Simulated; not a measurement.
System: PbI2 (R-3m, No. 166). Method: r²SCAN+rVV10 (PAW).

Run with plane-wave cutoff 560 eV, 10×10×10 k mesh, Fermi–Dirac smearing 0.01 eV, scalar-relativistic PAW data made under PBE.

Cell (relaxed at this level):

```cif
data_I6Pb3
_chemical_formula_sum 'Pb3 I6'
_space_group_name_H-M_alt 'R-3m :H'
_space_group_IT_number 166
_space_group_name_Hall '-R 3 2"'
_cell_length_a 4.56113
_cell_length_b 4.56113
_cell_length_c 21.28158
_cell_angle_alpha 90.000
_cell_angle_beta 90.000
_cell_angle_gamma 120.000
loop_
_atom_site_label
_atom_site_type_symbol
_atom_site_symmetry_multiplicity
_atom_site_Wyckoff_symbol
_atom_site_fract_x
_atom_site_fract_y
_atom_site_fract_z
_atom_site_occupancy
Pb1 Pb 3 a 0.00000 0.00000 0.00000 1
I1 I 6 c 0.00000 0.00000 0.24498 1
```
(The calculation used a cell of 3 atoms; values per cell refer to that cell.)

Q: What does this level give for the band gap and direct gap at Γ?

A: 
band gap: 2.61 eV
direct gap at Γ: 3.64 eV

Spin–orbit coupling is not included; with these elements it can move the gap by several tenths of an eV or more.

Static lattice: no zero-point or thermal effects.

The result took around 90 core-seconds (rough).
